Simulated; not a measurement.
Start from AlN in the wurtzite structure (space group P6_3mc, No. 186).

```xyz
4
Lattice="3.1302 0.0000 0.0000 -1.5651 2.7109 0.0000 0.0000 0.0000 5.0180" Properties=species:S:1:pos:R:3 pbc="T T T"
Al     0.0000     1.8072     0.0012
Al     1.5651     0.9036     2.5102
N      0.0000     1.8072     1.9157
N      1.5651     0.9036     4.4247
```

Cartesian axes are those of the cell as printed.

Method: Kohn–Sham DFT with the PBE functional, run with PAW and 420 eV plane waves, scalar-relativistic without spin-orbit coupling.

One thing is altered: tensor shear ε_xz = +1.67 % (engineering shear γ = 0.0334), atoms relaxed at fixed cell.

**Question.** Predict the stress tensor and what it implies for the stiffness.

**Answer.** Stress of the strained cell less that of the base (GPa, compression positive):
```
  -0.15    0.00   -3.72
   0.00    0.04    0.00
  -3.72    0.00    0.16
```

Then −Δσ/γ with γ = 2ε = 0.0334 gives secant stiffness values (nonlinear terms included at this strain): C55 ≈ 111 GPa.

As a check, the harmonic strain energy −½ V₀ Δσ:ε is 4.1 meV/atom; the computed energy rise is 4.1 meV/atom.

Stability against distortions was not tested.
